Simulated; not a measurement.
Start of a relaxation of Ba(Zr,Hf)O3 alloy cell Ba2HfZrO6 (perovskite start), prepared with a machine-learned potential:

```yaml
crystal:
  lattice:
    - [4.23104, 4.23060, 0.00024]
    - [-4.23173, 4.23129, -0.00035]
    - [0.00059, -0.00011, 8.46092]
  atoms:
    - { symbol: Ba, position: [0.99816, 0.00092, 0.99900] }
    - { symbol: Ba, position: [0.99783, 0.00065, 0.49811] }
    - { symbol: Ba, position: [0.49809, 0.50006, 0.99875] }
    - { symbol: Ba, position: [0.49805, 0.49938, 0.49849] }
    - { symbol: Zr, position: [0.49738, 0.00015, 0.24830] }
    - { symbol: Hf, position: [0.49837, 0.00027, 0.74825] }
    - { symbol: Zr, position: [0.99763, 0.50057, 0.24814] }
    - { symbol: Hf, position: [0.99818, 0.50029, 0.74809] }
    - { symbol: O, position: [0.49403, 0.99727, 0.99594] }
    - { symbol: O, position: [0.50229, 0.00352, 0.50057] }
    - { symbol: O, position: [0.00282, 0.50335, 0.99582] }
    - { symbol: O, position: [0.99371, 0.49653, 0.50056] }
    - { symbol: O, position: [0.24728, 0.75045, 0.25248] }
    - { symbol: O, position: [0.24834, 0.75011, 0.74511] }
    - { symbol: O, position: [0.74660, 0.25123, 0.24450] }
    - { symbol: O, position: [0.74912, 0.24920, 0.75148] }
    - { symbol: O, position: [0.24759, 0.25050, 0.24868] }
    - { symbol: O, position: [0.24763, 0.24966, 0.74803] }
    - { symbol: O, position: [0.74763, 0.75054, 0.24822] }
    - { symbol: O, position: [0.74849, 0.75035, 0.74873] }
```

These are PBE (plane waves to 420 eV, PAW) values and carry that method's errors. No spin–orbit coupling. Its k-point mesh 4×4×3, Fermi–Dirac width 0.01 eV.

Held fixed: nothing of the cell; free forces relaxed under 0.03 eV/Å.

Question: What does it relax into, and how much energy is released?

Answer: The energy falls by 0.026 eV, and the end has space group P2/c.

```yaml
crystal:
  lattice:
    - [4.21757, 4.21706, 0.00001]
    - [-4.21754, 4.21702, -0.00002]
    - [0.00003, -0.00001, 8.43352]
  atoms:
    - { symbol: Ba, position: [0.99794, 0.00035, 0.99784] }
    - { symbol: Ba, position: [0.99797, 0.00033, 0.49883] }
    - { symbol: Ba, position: [0.49795, 0.50023, 0.99787] }
    - { symbol: Ba, position: [0.49796, 0.50024, 0.49881] }
    - { symbol: Zr, position: [0.49796, 0.00024, 0.24836] }
    - { symbol: Hf, position: [0.49796, 0.00026, 0.74836] }
    - { symbol: Zr, position: [0.99796, 0.50027, 0.24834] }
    - { symbol: Hf, position: [0.99796, 0.50029, 0.74834] }
    - { symbol: O, position: [0.49360, 0.99678, 0.99741] }
    - { symbol: O, position: [0.50236, 0.00377, 0.49932] }
    - { symbol: O, position: [0.00238, 0.50366, 0.99741] }
    - { symbol: O, position: [0.99359, 0.49668, 0.49932] }
    - { symbol: O, position: [0.24810, 0.75010, 0.25236] }
    - { symbol: O, position: [0.24796, 0.75024, 0.74454] }
    - { symbol: O, position: [0.74770, 0.25050, 0.24440] }
    - { symbol: O, position: [0.74807, 0.25012, 0.75221] }
    - { symbol: O, position: [0.24776, 0.25009, 0.24882] }
    - { symbol: O, position: [0.24801, 0.25024, 0.74795] }
    - { symbol: O, position: [0.74812, 0.75045, 0.24794] }
    - { symbol: O, position: [0.74793, 0.75016, 0.74881] }
```
